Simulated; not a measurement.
Results of r²SCAN-D4 (plane waves, PAW) for chalcopyrite LiInTe₂.

Run with plane-wave cutoff 560 eV, 8×8×8 k mesh, Fermi–Dirac smearing 0.01 eV, scalar-relativistic PAW data made under PBE.

A third-order Birch–Murnaghan fit to the energies gives V0 = 32.865 Å³/atom, B0 = 27.1 GPa, B′ = 4.6.

| V (Å³/atom) | P (GPa) |
|---|---|
| 31.553 | ? |
| 32.211 | ? |
| 32.868 | 0.001 |
| 33.526 | ? |
| 34.183 | ? |

Problem. Estimate the withheld pressures from this fit; the answers are the runs' own values.

Solution. 
- 31.553, P (GPa): 1.213
- 32.211, P (GPa): 0.571
- 33.526, P (GPa): -0.519
- 34.183, P (GPa): -0.973

The formula P = (3/2) B0 (x^(7/3) − x^(5/3)) [1 + (3/4)(B′ − 4)(x^(2/3) − 1)] with x = V0/V meets the computed pressures within 0.01 GPa when these rounded values are put in.

Shape and atoms are relaxed at each volume.

Note: the bulk modulus comes from volumes at which shape and atoms were relaxed.

Spin–orbit coupling is not included.

Static lattice: no zero-point or thermal effects.
